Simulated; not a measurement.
This concerns the energy of a change of spin order in bcc Fe at a fixed lattice, antiferromagnetic cell A against ferromagnetic cell B. The value is E(A) − E(B), in meV per atom.

A: Fe (bcc, Im-3m), 2 atoms in the cell, strained: lattice held at the given values; spin state with PBE: moments up on 1 and down on 1 atoms, net moment 0.0 μB a cell, k-point mesh 16×16×16 on the run's own vectors.
```xyz
2
Lattice="2.8521 0.0000 0.0000 0.0000 2.8521 0.0000 0.0000 0.0000 2.8521" Properties=species:S:1:pos:R:3 pbc="T T T"
Fe     0.0000     0.0000     0.0000
Fe     1.4260     1.4260     1.4260
```
Directions of the spins with PBE, in the order of the atoms (0 for none): + -.

B: Fe (bcc, Im-3m), 2 atoms in the cell, strained: lattice held at the given values; spin state with PBE: parallel moments, net moment 4.4 μB a cell, k-point mesh 16×16×16 on the run's own vectors.
```xyz
2
Lattice="2.8521 0.0000 0.0000 0.0000 2.8521 0.0000 0.0000 0.0000 2.8521" Properties=species:S:1:pos:R:3 pbc="T T T"
Fe     0.0000     0.0000     0.0000
Fe     1.4260     1.4260     1.4260
```

Plane-wave PAW calculations with the program, its PAW set soft_1, cutoff 420 eV, 500 eV for r2SCAN. The structures are at rest with PBE, within the held lattices; other levels are single points on them. Neutral cells; Fermi-Dirac smearing of at most 0.10 eV in the solids, energies taken to zero width. The lattices are those relaxed with PBE or held as stated, so at other levels the solids can be strained, which adds to the spread. A dispersion term (D3(BJ), or D4 for r2SCAN) was computed beside these levels and is taken off wherever the name lacks it. Static lattices, no vibrational contributions. Spin states are those reached from the starting moments, not proven ground states. The state moves with the level: B has a net moment of 5.3 μB with r2SCAN and 4.4 μB with PBE. No phonons were computed, so the higher form may be unstable once its symmetry is let go. The two cells have the same lattice and sites and differ only in spin order, so the whole difference is magnetic.

Q: What is the computed value (r2SCAN)?

A: 715 meV/atom for A less B, so Fe (bcc, Im-3m) (B) lies lower.

Q: List the value at the remaining levels and say how far they part.

A: 
| Method | value (meV/atom) | less r2SCAN |
|---|---|---|
| PBE | 457 | -258 |

The levels shown span 258 meV/atom, from PBE (457) to r2SCAN (715).
